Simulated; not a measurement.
The starting structures come from a database of crystals and need not be the phases stable at ambient conditions.

 Where the default PAW files enter, the runs use the earlier of the program's two default sets.

Crystal: Mg(AlC)₂ (P-3m1, not sure to be the ambient phase, 5 atoms a cell, 11.6 Å³ an atom, -3 GPa at this level); both levels run on this one cell.

Complex bands along the normal of (001) by the program (plane waves, PAW, no spin-orbit coupling). r2SCAN gives a gap of 2.13 eV and a slowest mid-gap decay of 0.194 1/Å.

**Question.** What does PBE give on the same cell, and what does that do to the current through 2 nm?

**Answer.** Gap 1.75 eV, κ = 0.182 1/Å. The mid-gap transmission through 2 nm changes by exp(2 × 20 × (0.194 − 0.182)) = a factor of 1.6 against r2SCAN.

The program is a quantum-chemistry and plane-wave code.
